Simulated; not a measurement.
# What Se interstitial (started 2.28 Å from the nearest host atom), symmetric start does to SnSe2

Take a 24-atom supercell of SnSe₂ in the CdI2 type structure (space group P-3m1, No. 164; a = 3.794 Å, c = 5.744 Å; layered, stacked along the Cartesian z axis) at its relaxed geometry as the base.

It is then changed as follows: a neutral Se interstitial (started 2.28 Å from the nearest host atom), symmetric start inside a layer, between its Sn plane and one of its Se planes, not in the gap between layers; atoms relaxed at fixed cell.

The values are results of PBEsol-D3(BJ) (PAW, no spin-orbit coupling), not measurements. Γ-centred 4×4×4 mesh, Fermi–Dirac width 0.05 eV.

```json
[
 {"quantity": "pressure", "base": "0.0 GPa", "changed": "2.6 GPa", "shift": "+2.6 GPa"},
 {"quantity": "largest displacement of a host atom from its site in the perfect cell", "base": "–", "changed": "0.60 Å", "shift": "–"},
 {"quantity": "final site of the added atom", "base": "–", "changed": "3 Se at 2.48–2.75 Å and 1 Sn at 2.60 Å", "shift": "–"}
]
```

The cell is small, so the values are those of an ordered compound at a high defect concentration; dilute-limit values will differ. The mesh was chosen for an insulator and is coarse for the gapless case. The defect started on the symmetric site and kept its symmetry, so it may sit on a saddle. All final runs are without spin polarisation. The defect cell is not spin-polarised.
